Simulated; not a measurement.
**How the bulk modulus B0 of quartz-high SiO2 (high-temperature phase) moves with the method**

No measured value is used here.

| level (code) | value (GPa) | cell (Å³/atom) |
|---|---|---|
| LDA | [?] | 13.50 |
| BLYP | 132 | 14.15 |
| PBEsol | 134 | 13.81 |
| PBEsol-D3(BJ) | 135 | 13.68 |
| rVV10 | 132 | 13.93 |
| r²SCAN | 145 | 13.65 |
| r²SCAN+rVV10 | 144 | 13.58 |

Question: Some entries are withheld; supply them.

Answer: 
- LDA, value (GPa): 139

LDA, BLYP, PBEsol, PBEsol-D3(BJ), rVV10, r²SCAN, r²SCAN+rVV10: symmetry holds this phase in the static calculation, where it need not be a minimum. Each level is taken at its own relaxed cell. Cutoffs differ between the levels. The program's density-functional and Hartree–Fock values are scalar-relativistic unless marked +SOC, with PAW data made under PBE.
